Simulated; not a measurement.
A structure of (Si,Ge,C) alloy cell CGe4Si3 (diamond start) off equilibrium:

```xyz
32
Lattice="-5.3160 5.2884 5.2765 5.2962 -5.3737 5.3420 5.2746 5.3323 -5.3617" Properties=species:S:1:pos:R:3 pbc="T T T"
Si     5.2325     2.7028    -2.7338
C      5.3207    -0.2052     0.2520
Ge     5.1526    -2.6827     2.7358
C      2.6393     5.5464    -2.8412
C     -0.1627    -0.0831     0.1924
Ge     2.5550     2.5441    -0.2334
Si     2.6942    -0.1890     2.4744
Ge     5.4176     2.5780     2.5833
Si     2.5864    -2.8765     5.4068
Si     0.0988     5.3937    -0.1158
Ge    -0.0444     2.5941     2.6708
Ge     2.5940     5.4255     2.7144
Ge    -0.1881     0.0775     5.0372
Ge     2.7497     2.7254     5.4017
Ge    -2.6711     5.2003     2.8126
C     -2.5596     2.7317     5.1115
Si     1.3816    -1.4269     3.9679
Si     6.5820     0.9395     1.3072
Ge     1.5388     4.2709    -1.6688
Si    -1.7431     1.4424     3.8306
Ge     1.1645     1.0815     1.1672
Ge     3.8877     3.9662     1.2522
Si     3.9353     1.2290     3.8868
Ge    -4.0985     3.9545     4.3750
Si    -1.3021     4.0001     1.2217
Ge     1.5230     6.9407     1.0353
Ge     1.1381     4.0951     4.1894
Si     4.1422    -4.2512     4.3662
Ge     1.2800     1.2190     6.6545
Si     3.9238     4.4001    -3.8764
Ge     4.3092     1.0740    -1.0907
Si     3.9814    -1.4529     0.9951
```

Calculation: PBE (plane waves to 420 eV, PAW). No spin–orbit coupling. Its k-point mesh 3×3×3, Fermi–Dirac width 0.01 eV.

**Question.** What forces act on the atoms (eV/Å, in the order given), and what is the pressure?

**Answer.** 
```csv
atom,Fx,Fy,Fz
Si1,0.411,0.282,0.174
C2,-0.015,0.422,-0.321
Ge3,0.406,-0.112,-0.187
C4,-0.013,-0.399,0.014
C5,0.233,0.169,-0.081
Ge6,0.518,0.194,0.456
Si7,-0.246,0.063,0.320
Ge8,-0.902,-0.215,0.354
Si9,0.274,0.308,-0.176
Si10,-0.135,0.026,-0.197
Ge11,-0.487,0.408,-0.387
Ge12,0.066,-0.049,-0.108
Ge13,0.443,-0.564,0.757
Ge14,-0.488,-0.341,-0.219
Ge15,0.283,0.089,-0.291
C16,-0.280,-0.138,0.692
Si17,-0.121,-0.139,-0.332
Si18,0.005,0.005,0.186
Ge19,-0.529,-0.644,-0.078
Si20,-0.031,0.322,-0.354
Ge21,-0.048,0.412,0.334
Ge22,-0.029,-0.301,0.089
Si23,0.213,0.582,-0.209
Ge24,0.195,-0.137,-0.657
Si25,-0.102,-0.505,0.548
Ge26,-0.170,0.066,0.590
Ge27,0.392,-0.439,-0.314
Si28,0.227,0.288,-0.483
Ge29,0.023,0.490,0.079
Si30,0.163,-0.281,0.143
Ge31,-0.238,0.332,-0.416
Si32,-0.021,-0.194,0.072
```

Pressure: 0.96 GPa.
